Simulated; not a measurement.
We consider ZrO2 (Pnma, No. 62, 12 atoms in the cell; start mp-755089; a measured phase of this formula has another space group), described by HSE06+SOC (PAW).

Run with plane-wave cutoff 460 eV, 4×6×4 k mesh (along the axes of the cell as run), Fermi–Dirac smearing 0.01 eV, PAW data made under PBE.

Cell (relaxed with PBEsol):

```cif
data_O8Zr4
_chemical_formula_sum 'Zr4 O8'
_space_group_name_H-M_alt 'P 1'
_space_group_IT_number 1
_cell_length_a 7.64635
_cell_length_b 3.42459
_cell_length_c 5.39372
_cell_angle_alpha 90.000
_cell_angle_beta 90.000
_cell_angle_gamma 90.000
loop_
_space_group_symop_operation_xyz
  'x, y, z'
loop_
_atom_site_label
_atom_site_type_symbol
_atom_site_fract_x
_atom_site_fract_y
_atom_site_fract_z
_atom_site_occupancy
Zr1 Zr 0.83014 0.25000 0.14329 1
Zr2 Zr 0.16986 0.75000 0.85671 1
Zr3 Zr 0.66986 0.75000 0.64329 1
Zr4 Zr 0.33014 0.25000 0.35671 1
O1 O 0.10995 0.25000 0.10887 1
O2 O 0.89005 0.75000 0.89113 1
O3 O 0.39005 0.75000 0.60887 1
O4 O 0.60995 0.25000 0.39113 1
O5 O 0.35723 0.75000 0.13051 1
O6 O 0.64277 0.25000 0.86949 1
O7 O 0.14277 0.25000 0.63051 1
O8 O 0.85723 0.75000 0.36949 1
```

Question: What does this level give for the band gap, smallest direct gap on the k points sampled and Γ–Γ gap?

Answer: 
- band gap: 5.86 eV (indirect)
- smallest direct gap on the k points sampled: 5.98 eV
- Γ–Γ gap: 6.14 eV

Note: cell and atoms aren't relaxed at this level (largest force component 0.11 eV/Å, pressure 0.8 GPa).

The computed numbers hold no vibrational or temperature effects.

Cost on a shared machine: about 60 core-minutes (a rough figure).

A start named mp-… is a Materials Project structure, which need not be a measured phase.

The program is a first-principles code.
